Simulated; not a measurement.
# TlI (Cmcm, No. 63)

Computed with LDA (PAW).

Numerical settings: plane-wave cutoff 500 eV, 10×10×8 k mesh (along the axes of the cell as run), gaussian smearing 0.02 eV, scalar-relativistic PAW data made under PBE.

Cell: relaxed at this level.

```
Item                                   Value
---------------  ---------------------------
volume per atom                34.74 Å³/atom
band gap         1.70 eV (on the SCF k mesh)
```

Note: the volume lies 11 % below that of the published cell.

Spin–orbit coupling is not included; with these elements it can move the gap by several tenths of an eV or more.

Computed values are for the static lattice.

Cost on a shared machine: very roughly 7 core-minutes.
